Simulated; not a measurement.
Li (bcc), {100} plane, cut in the gap of 1.72 Å, slip along <100>. One fault in a tilted cell, atoms relaxed along the normal alone, height held. The relaxation kept the symmetry of its start, so a lower minimum of less symmetry isn't excluded. Γ-centred 12×12×3 mesh, Fermi-Dirac smearing of 0.1 eV. On the geometry relaxed with PBE (plane waves, PAW), PBE's highest fault energy of the shifts 1/6, 1/3, 1/2 and 2/3 is 0.34 J/m². No spin-orbit coupling.

Question: What does r2SCAN give on the same geometry, and which way does PBE differ? What does the single point cost against one with a GGA (PBEsol)?

Answer: 0.36 J/m²: PBE lies below it by 7 %. The others differ from it by -12 % (LDA), -6 % (PBEsol). A single point costs under twice PBEsol's. r2SCAN is a yardstick, not the exact value, and runs at PBE's lattice, where the bulk stands at -0.8 GPa in LDA, 0.0 GPa in PBEsol, 0.5 GPa in r2SCAN.
